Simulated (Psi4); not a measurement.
Psi4 1.11, PBE0/def2-svp: THF (C1CCOC1), 13 atoms. The geometry is a generated start, not checked to be a minimum at this level.

```json
{
  "task": "gradient",
  "method": "pbe0",
  "basis": "def2-svp",
  "memory": "7 GB",
  "scf_type": "df (default)",
  "guess": "auto, which took SAD (default)",
  "diis_max_vecs": "10 (default)",
  "scf_initial_accelerator": "adiis (default)",
  "e_convergence": "1e-08 (default)",
  "d_convergence": "1e-08 (default)",
  "basis functions (reference run)": "110",
  "grid points (reference run)": "2326137"
}
```

```xyz
13

C     -0.2418     1.0204    -0.2482
C      0.9240     0.3213     0.4497
C      0.7281    -1.1227    -0.0141
O     -0.6654    -1.3074    -0.2044
C     -1.3268    -0.0527    -0.1636
H     -0.5389     1.9489     0.2340
H      0.0100     1.2229    -1.2897
H      1.8965     0.7181     0.1674
H      0.8104     0.3896     1.5325
H      1.0808    -1.8591     0.7131
H      1.2450    -1.2975    -0.9687
H     -1.8812     0.0281     0.7825
H     -2.0407    -0.0100    -0.9905
```
Charge 0, spin multiplicity 1.

Yardstick: the run with dft_radial_points = 200, dft_spherical_points = 974, dft_pruning_scheme = none (default), which is not proven converged either. One run each, on a shared machine, so no times are given.

Settings tried, all else as in the reference:
- dft_radial_points = 75 (default), dft_spherical_points = 302 (default)
- dft_radial_points = 75 (default), dft_spherical_points = 434
- dft_radial_points = 75 (default), dft_spherical_points = 302 (default), dft_pruning_scheme = treutler
- dft_radial_points = 50, dft_spherical_points = 194
- dft_radial_points = 150, dft_spherical_points = 770
- dft_radial_points = 25, dft_spherical_points = 50
- dft_radial_points = 35, dft_spherical_points = 110
- dft_radial_points = 99, dft_spherical_points = 590
- dft_radial_points = 99, dft_spherical_points = 590, dft_pruning_scheme = treutler

Q: Which of these stay within 1.0 meV/atom in energy, 10 meV/Å in forces (largest component) of the reference run?

A: Within it: dft_radial_points = 99, dft_spherical_points = 590; dft_radial_points = 150, dft_spherical_points = 770; dft_radial_points = 75 (default), dft_spherical_points = 434; dft_radial_points = 99, dft_spherical_points = 590, dft_pruning_scheme = treutler; dft_radial_points = 75 (default), dft_spherical_points = 302 (default), dft_pruning_scheme = treutler; dft_radial_points = 75 (default), dft_spherical_points = 302 (default); dft_radial_points = 50, dft_spherical_points = 194. Outside: dft_radial_points = 35, dft_spherical_points = 110; dft_radial_points = 25, dft_spherical_points = 50.

```csv
setting,grid points,energy against the reference,difference in forces (largest component)
the reference,2326137,—,—
"dft_radial_points = 99, dft_spherical_points = 590",705223,under 0.001 meV/atom,0.054 meV/Å
"dft_radial_points = 150, dft_spherical_points = 770",1388871,under 0.001 meV/atom,0.12 meV/Å
"dft_radial_points = 75 (default), dft_spherical_points = 434",394922,under 0.001 meV/atom,0.54 meV/Å
"dft_radial_points = 99, dft_spherical_points = 590, dft_pruning_scheme = treutler",363029,−0.050 meV/atom,1.3 meV/Å
"dft_radial_points = 75 (default), dft_spherical_points = 302 (default), dft_pruning_scheme = treutler",149761,−0.041 meV/atom,1.4 meV/Å
"dft_radial_points = 75 (default), dft_spherical_points = 302 (default)",275055,under 0.001 meV/atom,1.9 meV/Å
"dft_radial_points = 50, dft_spherical_points = 194",119844,under 0.001 meV/atom,5.9 meV/Å
"dft_radial_points = 35, dft_spherical_points = 110",47733,+0.47 meV/atom,14 meV/Å
"dft_radial_points = 25, dft_spherical_points = 50",15601,−1.1 meV/atom,98 meV/Å
```

Total energies are compared; such shifts often cancel in part in energy differences. The gradients leave out the derivatives of the grid weights. Also tried and not ranked: dft_radial_points = 75 (default), dft_spherical_points = 302 (default), dft_pruning_scheme = robust (same energy as a listed run); dft_radial_points = 99, dft_spherical_points = 590, dft_pruning_scheme = robust (same energy as a listed run). The tolerance is a choice made for this comparison.
